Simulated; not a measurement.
The reference is CsPbBr₃ in the cubic perovskite structure (space group Pm-3m, No. 221; a = 6.0028 Å). Axes: x, y, z lie along the cube axes.

Structures relaxed with PBE (plane waves to 420 eV, PAW, no spin-orbit coupling).

Base:

Simulated powder pattern, Mo Kα, λ = 0.71073 Å (kinematic, ideal powder, no thermal factors, no anomalous dispersion; the 10 strongest lines at most, above 2 %, up to 2θ = 40°):

```json
[
 {"2θ (°)": "6.79", "I/Imax (%)": "35", "hkl": "(100)"},
 {"2θ (°)": "9.61", "I/Imax (%)": "84", "hkl": "(110)"},
 {"2θ (°)": "13.60", "I/Imax (%)": "100", "hkl": "(200)"},
 {"2θ (°)": "16.68", "I/Imax (%)": "45", "hkl": "(211)"},
 {"2θ (°)": "19.28", "I/Imax (%)": "80", "hkl": "(220)"},
 {"2θ (°)": "21.58", "I/Imax (%)": "23", "hkl": "(310)"},
 {"2θ (°)": "23.67", "I/Imax (%)": "30", "hkl": "(222)"},
 {"2θ (°)": "25.60", "I/Imax (%)": "28", "hkl": "(321)"},
 {"2θ (°)": "30.70", "I/Imax (%)": "42", "hkl": "(420)"},
 {"2θ (°)": "33.72", "I/Imax (%)": "31", "hkl": "(422)"}
]
```

The change: biaxial strain −1.00 %, plane normal [111], relaxed out of plane (Cartesian); in-plane vectors clamped, the third vector and the atoms free.

**Question.** How do the reflections move or split?

**Answer.** 
Simulated powder pattern, Mo Kα, λ = 0.71073 Å (kinematic, ideal powder, no thermal factors, no anomalous dispersion; the 10 strongest lines at most, above 2 %, up to 2θ = 40°):

```csv
2θ (°),I/Imax (%),hkl
6.80,35,(100)
9.56,43,(110)
9.70,41,(1 0 -1)
13.63,100,(200)
16.76,22,(2 1 -1)
19.18,41,(220)
19.47,39,(2 0 -2)
23.85,22,(2 2 -2)
30.59,21,(420)
30.97,21,(4 0 -2)
```

The indices refer to the base's conventional cell; one index is shown for lines that coincide. The space group is now R-3m (No. 166).

Stability against distortions was not tested. Many cubic perovskites are stable only at high temperature; tilts and polar distortions were not tested. This is not the structure that CsPbBr3 has at room temperature and ambient pressure.

The program is a code for electronic structure.
